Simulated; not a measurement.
## Element substitutions in Si

The reference is Si in the diamond structure (space group Fd-3m, No. 227; a = 5.470 Å).

Each row replaces one element on all its sites; cell and atoms are relaxed.

The values are results of PBE (PAW; 420 eV plane waves; no spin-orbit coupling), earlier PAW set, not measurements.

Candidates:
(a) Si → Al
(b) Si → Ir
(c) Si → P

Base values:

The lattice parameter a comes out as 5.470 Å.

### Question
Order them by lattice parameter a, highest first.

### Answer
(a) Si → Al (6.047 Å), (b) Si → Ir (5.567 Å), (c) Si → P (5.488 Å)

Whether these cells are dynamically stable was not tested. As relaxed here, Al, Ir and P are hypothetical phases, not in the database extracts checked. The final runs are not spin-polarised.
